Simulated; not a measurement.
Take Cu3Au in the Cu3Au type structure (space group Pm-3m, No. 221; a = 3.7805 Å) as the base.

Level of theory: Kohn–Sham DFT with the PBE functional, run with PAW and 420 eV plane waves, no spin-orbit coupling.

Base values:

The volume per atom is 13.51 Å³.

One thing is altered: every Cu is replaced by Te; the structure is relaxed again.

Tabulated Pauling electronegativity and covalent radius: Cu 1.90, 1.32 Å; Te 2.10, 1.38 Å.

Question: What does the calculation give for the volume per atom after the change?

Answer: The volume per atom increases by 12.95 Å³ to 26.46 Å³.

Stability against distortions was not tested. As relaxed here, AuTe3 is a hypothetical phase, not in the database extracts checked. The final runs are not spin-polarised. An odd electron count without spin: AuTe3.
